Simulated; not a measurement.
Base system: SnSe$_{2}$ in the CdI2 type structure (space group P-3m1, No. 164; layered, stacked along the Cartesian z axis).

```
CELL_PARAMETERS angstrom
      3.84018     0.00000     0.00000
     -1.92009     3.32569     0.00000
      0.00000     0.00000     6.00656
ATOMIC_POSITIONS crystal
  Sn 0.00000 0.00000 0.00000
  Se 0.33333 0.66667 0.26530
  Se 0.66667 0.33333 0.73470
```

Cartesian axes are those of the cell as printed.

Calculations: PBE-D3(BJ) (plane waves to 420 eV, PAW, without spin-orbit coupling).

Strains are applied to the cell and any free atomic positions relax.

One change was made to it. Results:

```tsv
quantity	base	after
band gap	0.36 eV	0.38 eV
shortest interatomic distance	2.730 Å	2.729 Å
```

Problem. What was done to the base?
A. tensor shear ε_xz = +1.71 %
B. tensor shear ε_xz = +0.29 %
C. tensor shear ε_xz = +2.00 %

Solution. B, tensor shear ε_xz = +0.29 %. For comparison, the shortest interatomic distance in the other runs: tensor shear ε_xz = +2.00 % gives 2.717 Å; tensor shear ε_xz = +1.71 % gives 2.719 Å.

Semilocal Kohn–Sham gaps tend to fall short of experiment. Whether these cells are dynamically stable was not tested.

The program is a first-principles code.
